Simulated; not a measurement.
Base system: MoSe2 in the 2H-MoS2 type structure (space group P6_3/mmc, No. 194; a = 3.305 Å, c = 13.096 Å; layered, stacked along the Cartesian z axis). Axes: x lies along a and z along c of the hexagonal cell.

All numbers come from DFT with r2SCAN+rVV10, PAW potentials and a 500 eV plane-wave cutoff, no spin-orbit coupling.

Before the change:

| Property | Value |
|---|---|
| Valence-band top at Γ | 0.00, -0.98, -1.03 eV |
| Width of the top valence band | 1.38 eV |

One thing is altered: biaxial strain +1.12 %, plane normal [001], relaxed out of plane (Cartesian); in-plane vectors clamped, the third vector and the atoms free.

### Question
Predict the new valence-band top at Γ.

### Answer
The valence-band top at Γ (three highest levels, from the VBM) becomes 0.00, -0.92, -0.99 eV (base: 0.00, -0.98, -1.03 eV).

### Question
What does the calculation give for the width of the top valence band after the change?

### Answer
The width of the top valence band increases by 0.04 eV to 1.42 eV.

The levels and masses belong to the bands next to the band gap. No phonon test of stability was made.
